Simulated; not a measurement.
**Ni2Si: pressure series**

The parent structure is Ni₂Si (space group P6_3/mmc, No. 194; non-magnetic).

```xyz
6
Lattice="3.8686 0.0000 0.0000 -1.9343 3.3503 0.0000 0.0000 0.0000 4.9167" Properties=species:S:1:pos:R:3 pbc="T T T"
Si     1.9343     1.1168     1.2292
Si     0.0000     2.2335     3.6875
Ni     0.0000     2.2335     1.2292
Ni     1.9343     1.1168     3.6875
Ni     0.0000     0.0000     2.4583
Ni     0.0000     0.0000     0.0000
```

Cell and atoms are relaxed at each pressure.

All numbers come from an electronic-structure code, PBEsol, PAW, cutoff 420 eV, scalar-relativistic without spin-orbit coupling.

```csv
pressure (GPa),volume per atom (Å³/atom)
-2,10.717
-1,10.668
0,10.621
0.3,10.607
0.7,10.588
1.5,?
3,10.484
5,10.399
7.5,10.298
```

**Question.** Fit the third-order Birch–Murnaghan form P(V) = (3B₀/2)[(V₀/V)^(7/3) − (V₀/V)^(5/3)]·[1 + (3/4)(B₀′ − 4)((V₀/V)^(2/3) − 1)] (squares taken in P) to the rows shown and predict the withheld row.

**Answer.** Least squares on the printed values gives V₀ = 10.621 Å³/atom, B₀ = 226 GPa, B₀′ = 4.9; this predicts 10.551 Å³/atom, and the run gives 10.551 Å³/atom, in agreement.

Load acts through the strain it causes; cell and atoms are relaxed under it. Whether these cells are dynamically stable was not tested. No other phases were tried under pressure. Seeded moments were not kept for the base. All final runs are without spin polarisation.
